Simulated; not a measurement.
Start from NaBr in the rock salt structure (space group Fm-3m, No. 225; a = 6.0360 Å).

(Cell as relaxed with PBE.)

Levels (PAW): PBE (420 eV, no spin-orbit coupling); PBEsol (420 eV, no spin-orbit coupling).

Each level relaxes its own structure.

```tsv
quantity	PBE	PBEsol
volume per atom	27.49 Å³	26.03 Å³
lattice parameter a	6.036 Å	5.927 Å
band gap	4.07 eV	4.07 eV
gap character	direct at Γ	direct at Γ
electron mass	0.32 mₑ	0.31 mₑ
hole mass (degenerate bands, along [100])	0.50, 2.3, 2.3 mₑ	0.45, 2.1, 2.1 mₑ
```

PBE's volume per atom lies 1.46 Å³ above PBEsol's (5.6 %); PBE's lattice parameter a lies 0.109 Å above PBEsol's (1.8 %); the two agree on the band gap and gap character. Neither level is exact; PBEsol is the comparison here, not a measurement.

Effective masses come from finite differences of ±0.01 Å⁻¹. Stability against distortions was not tested.
